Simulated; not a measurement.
Terminations of the (100) surface of rock-salt TiC, measured from the surface 'clean 1x1'. Atoms come from or go to: Al: fcc Al, Cr: bcc Cr, antiferromagnetic, Mo: bcc Mo, Nb: bcc Nb, Pt: fcc Pt, Ru: hcp Ru, Ti: hcp Ti, W: bcc W, Zr: hcp Zr. ΔE is the energy of forming the row's surface from that one (negative: more stable at these reservoirs); the vacuum level's shift is aligned on the shared bottom. No zero-point or thermal terms. These are constructed structures in small cells; real faces may alloy, dewet or reconstruct in larger ones, and not all known structures of the face are among them. Slabs of about 13 Å, Fermi-Dirac smearing of 0.1 eV. Bottom of the slabs: a bare face, its two planes held. Relaxed from the named starts with such symmetry as they have, on meshes of like density; energies extrapolated to zero smearing; spin only where a row says so; no spin-orbit coupling, no U. Brackets mark spin-polarised runs, whose order is one that fits the cell. A dash marks a value that is undefined for that row (no clear gap, or no work function of a gapped slab) or was not read reliably on its mesh.

Calculation: PBE (plane waves to 420 eV, PAW).

```csv
surface,atoms added per 1x1,ΔE per 1x1 (eV),shift of the vacuum level (eV),work function (eV)
"a layer of W, one atom over each C",+1 W,1.58,-0.23,4.34
"a layer of Ru, one atom over each C",+1 Ru,1.15,-0.81,3.74
"a layer of Ti, one atom over each Ti",+1 Ti,…,-0.31,4.24
Nb on all Ti sites of the top plane,"+1 Nb, -1 Ti",0.20,-0.95,3.58
"Cr on half the Ti sites of the top plane, c(2x2) [spin start, no net moment]","+0.5 Cr, -0.5 Ti",0.94,-0.19,4.30
clean 1x1,none,0.00,0.00,4.52
"Cr on all Ti sites of the top plane [spin, 1.2 μB a cell]","+1 Cr, -1 Ti",2.15,0.04,4.55
Mo on all Ti sites of the second plane,"+1 Mo, -1 Ti",1.63,-0.36,4.08
"a layer of Pt, one atom over each C",+1 Pt,…,-0.16,4.31
Nb on all Ti sites of the second plane,"+1 Nb, -1 Ti",0.47,-0.42,4.05
Zr on all Ti sites of the top plane,"-1 Ti, +1 Zr",…,-0.81,3.71
"a layer of Al, one atom over each C",+1 Al,…,-0.14,4.40
```

Q: Fill in the missing entries.

A: 
- a layer of Ti, one atom over each Ti, ΔE per 1x1 (eV): 2.27
- a layer of Pt, one atom over each C, ΔE per 1x1 (eV): 0.26
- Zr on all Ti sites of the top plane, ΔE per 1x1 (eV): 0.50
- a layer of Al, one atom over each C, ΔE per 1x1 (eV): -0.25
